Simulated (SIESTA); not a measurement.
Input and output of a self-consistent single point for FeCo (Pm-3m, 2 atoms in the cell) (SIESTA).

Method: SIESTA with GGA PBEsol, numerical atomic orbitals DZP, PseudoDojo PBEsol standard norm-conserving potentials (rewritten from UPF to PSML).

```yaml
crystal:
  lattice:
    - [2.78679, 0.00000, 0.00000]
    - [0.00000, 2.78679, 0.00000]
    - [0.00000, 0.00000, 2.78679]
  atoms:
    - { symbol: Fe, position: [0.00000, 0.00000, 0.00000], spin: 4.0 }
    - { symbol: Co, position: [0.50000, 0.50000, 0.50000], spin: 3.0 }
```
(The spins are starting values, not results.)

Reference input (self-consistent single point, DFT, GGA PBE, numerical atomic orbitals DZP, PseudoDojo PBE standard norm-conserving potentials (rewritten from UPF to PSML)): XC.functional = GGA; XC.authors = PBE; potentials = PseudoDojo PBE standard; PAO.BasisSize = DZP; PAO.EnergyShift = 0.01 Ry; MeshCutoff = 350 Ry; kgrid.MonkhorstPack = 16 16 16; OccupationFunction = MP; OccupationMPOrder = 0; ElectronicTemperature = 0.05 eV; Spin = polarized; DM.InitSpin = [1 +4.00, 2 +3.00]. This run's input differs from it in these lines:

```diff
@@ -1,2 +1,2 @@
-# files in the folder: Fe.psml Co.psml (PseudoDojo PBE standard)
+# files in the folder: Fe.psml Co.psml (PseudoDojo PBEsol standard)
 SystemName  FeCo
@@ -23,3 +23,3 @@
 XC.functional                GGA
-XC.authors                   PBE
+XC.authors                   PBEsol
 PAO.BasisSize                DZP
```

The program printed (abridged):

```
        iscf     Eharris(eV)        E_KS(eV)     FreeEng(eV)     dDmax    Ef(eV) dHmax(eV)
   scf:    1    -7534.206573    -7557.644704    -7557.645884  0.550689 -1.611416 14.587633
     spin moment: {S} , |S| = {        0.0        0.0    4.93771 }     4.93771
   scf:    2    -7563.114418    -7560.852474    -7560.853350  0.104628 -2.257110  9.759548
     spin moment: {S} , |S| = {        0.0        0.0    4.90097 }     4.90097
   scf:    3    -7564.837259    -7563.155266    -7563.156478  0.124987 -3.049924  5.362800
     spin moment: {S} , |S| = {        0.0        0.0    4.85063 }     4.85063
   [... lines left out ...]
     spin moment: {S} , |S| = {        0.0        0.0    4.49469 }     4.49469
   scf:    9    -7564.048924    -7564.048901    -7564.050766  0.000613 -4.018827  0.014803
     spin moment: {S} , |S| = {        0.0        0.0    4.49296 }     4.49296
   scf:   10    -7564.048902    -7564.048902    -7564.050778  0.000940 -4.018542  0.004992
     spin moment: {S} , |S| = {        0.0        0.0    4.49114 }     4.49114
   scf:   11    -7564.048906    -7564.048904    -7564.050778  0.000047 -4.018114  0.000444
     spin moment: {S} , |S| = {        0.0        0.0    4.49140 }     4.49140
SCF Convergence by DM+H criterion
max |DM_out - DM_in|         :     0.0000470742
max |H_out - H_in|      (eV) :     0.0004442572
SCF cycle converged after 11 iterations

Using DM_out to compute the final energy and forces

siesta: E_KS(eV) =            -7564.0489

siesta: E_KS - E_eggbox =     -7564.0489

siesta: Atomic forces (eV/Ang):
     1   -0.000000   -0.000000   -0.000000
     2    0.000000    0.000000    0.000000
   Tot    0.000000    0.000000    0.000000
   Max    0.000000
   Res    0.000000    sqrt( Sum f_i^2 / 3N )
   Max    0.000000    constrained

Stress tensor Voigt[x,y,z,yz,xz,xy] (kbar):       28.95       28.95       28.95        0.00        0.00        0.00
(Free)E + p*V (eV/cell)    -7564.4418
Target enthalpy (eV/cell)    -7564.0508

siesta: Program's energy decomposition (eV):
siesta: FreeEng =     -7564.050778

   [... lines left out ...]
siesta: Cell volume =         21.642811 Ang**3
siesta:         -28.94664438        -28.94665569  kBar
   [... lines left out ...]
   2  7.641   0.968   0.472  -0.158   1.003   1.003   1.003   0.186   0.186
              0.186   0.785   0.785   0.447   0.785   0.447  -0.102  -0.102

             -0.074  -0.102  -0.074

mulliken: Qtot =       14.254

Mulliken Atomic Populations:
Atom #   charge [q] valence [e]      Sz [e]  Species
     1    -0.015595   16.015595    2.788033  Fe
     2     0.015595   16.984405    1.703366  Co
 Total    -0.000000                4.491399
```

The run converged in 11 iterations. Against the reference run the pressure goes from 7.80 to -2.89 GPa and the size of the net moment hardly changes (2.26 to 2.25 μB/atom).

The starting cell comes from a database of computed structures (which also holds hypothetical and non-ambient phases and stackings), without a prior relaxation at this level. Its lattice was rescaled by a random factor within 2.5 % of one. The magnetic order is the one reached from the typed start; others were not searched systematically. Values carry the incompleteness of an atom-centred basis.

Cost on one core of a shared machine: roughly 3 min.
